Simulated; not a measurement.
A geometry from early in the relaxation of O on the 1x1 (111) surface of fcc Au (the real clean face reconstructs), one in a 2x2 cell, started at the site 'bridge Au-Au (span 2.9 Å)'.

```xyz
17
Lattice="5.8792 0.0000 0.0000 -2.9396 5.0915 0.0000 0.0000 0.0000 26.5000" Properties=species:S:1:pos:R:3 pbc="T T T"
Au     0.0000     1.6972     9.6496
Au    -1.4698     4.2429     9.6496
Au     2.9396     1.6972     9.6496
Au     1.4698     4.2429     9.6496
Au     1.4698     0.8486    12.0651
Au     0.0000     3.3944    12.0651
Au     4.4094     0.8486    12.0651
Au     2.9396     3.3944    12.0651
Au     0.0000     0.0000    14.4349
Au    -1.4698     2.5458    14.4349
Au     2.9396     0.0000    14.4349
Au     1.4698     2.5458    14.4349
Au     0.0000     1.6972    16.8504
Au    -1.4698     4.2429    16.8504
Au     2.9396     1.6972    16.8504
Au     1.4698     4.2429    16.8504
O      0.7349     0.4243    18.3104
```

Set-up: 17 atoms, 7.2 Å thick at the start under the adsorbate (thin: gaps and levels are the slab's own); mesh 6x6x1; 0.1 eV smearing; dipole correction on; one frame; symmetry of the start imposed; spin-polarised, no spin-orbit, no U, no dispersion correction.

Task: Which of the free atoms feel forces over three tenths of the largest with PBE, and what are they? Held atoms (counted from 1): 1, 2, 3, 4, 5, 6, 7, 8.

Result: 

```
atom  Fx (eV/Å)     Fy     Fz
----  ---------  -----  -----
Au13      -0.59   0.67   0.03
Au14       0.29  -0.85   0.03
Au10       0.16   0.09   0.47
Au16      -0.13  -0.08  -0.22
```
